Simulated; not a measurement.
**SiS2: response to strain**

Start from SiS2 (space group I-42d, No. 122; a = 5.652 Å, c = 8.719 Å). Axes: x, y, z lie along a, b, c of the conventional cell.

Strains are applied to the cell and any free atomic positions relax; under biaxial strain the out-of-plane vector relaxes too.

Levels (PAW, earlier PAW set): PBE (420 eV, scalar-relativistic without spin-orbit coupling); r2SCAN (500 eV, no spin-orbit coupling).

The base cell above is that of PBE; each level relaxes its own structures.

```tsv
case	band gap, PBE	band gap, r2SCAN
biaxial strain −1.06 %, plane normal [001], relaxed out of plane	3.22 eV	?
biaxial strain +4.43 %, plane normal [001], relaxed out of plane	3.38 eV	3.80 eV
uniaxial strain ε_xx = −0.38 %	3.26 eV	?
tensor shear ε_yz = −0.50 %	3.27 eV	3.54 eV
strain tensor (xx, yy, zz, yz, xz, xy) = (−0.67, −1.04, +0.20, +0.51, +0.20, +1.18) %	3.25 eV	3.49 eV
strain tensor (xx, yy, zz, yz, xz, xy) = (−1.69, −0.01, +1.66, −0.94, +0.19, +1.77) %	3.22 eV	?
strain tensor (xx, yy, zz, yz, xz, xy) = (+1.15, +0.96, +0.23, +0.50, −0.29, +0.81) %	3.29 eV	3.65 eV
strain tensor (xx, yy, zz, yz, xz, xy) = (−1.85, +0.58, +1.92, +2.18, −0.80, −0.64) %	3.21 eV	?
```

Some entries are withheld; estimate them.


- biaxial strain −1.06 %, plane normal [001], relaxed out of plane, band gap, r2SCAN: 3.47 eV
- uniaxial strain ε_xx = −0.38 %, band gap, r2SCAN: 3.52 eV
- strain tensor (xx, yy, zz, yz, xz, xy) = (−1.69, −0.01, +1.66, −0.94, +0.19, +1.77) %, band gap, r2SCAN: 3.50 eV
- strain tensor (xx, yy, zz, yz, xz, xy) = (−1.85, +0.58, +1.92, +2.18, −0.80, −0.64) %, band gap, r2SCAN: 3.52 eV

PBE lies below r2SCAN in every row, by 0.24 eV to 0.42 eV. They disagree on the order of strain tensor (xx, yy, zz, yz, xz, xy) = (−1.85, +0.58, +1.92, +2.18, −0.80, −0.64) % and biaxial strain −1.06 %, plane normal [001], relaxed out of plane and of several more pairs, most of them only a few hundredths of an eV apart.

Gaps are read on the SCF mesh and a high-symmetry path. Stability against distortions was not tested.
